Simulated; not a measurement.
The reference is a 9-atom supercell of MoSi$_{2}$ (space group I4/mmm, No. 139; a = 3.202 Å, c = 7.819 Å) at its relaxed geometry.

All numbers come from DFT with r2SCAN, PAW potentials and a 500 eV plane-wave cutoff, no SOC, earlier PAW set.

Base values:

The pressure comes out as 0.0 GPa.

It is then changed as follows: one Mo atom is replaced by Si, atoms relaxed at fixed cell, starting from a slightly rattled geometry.

How does this affect the largest displacement of a host atom from its site in the perfect cell, pressure and shift of the substituted atom off its lattice site?

The largest displacement of a host atom from its site in the perfect cell is 0.58 Å; the pressure goes from zero to 2.9 GPa; the shift of the substituted atom off its lattice site comes out as 0.68 Å.

In so small a cell the defect repeats every few ångströms: this is an ordered compound, not a dilute defect. The mesh was chosen for an insulator and is coarse for the gapless case. The final runs are not spin-polarised. The defect cell is not spin-polarised.
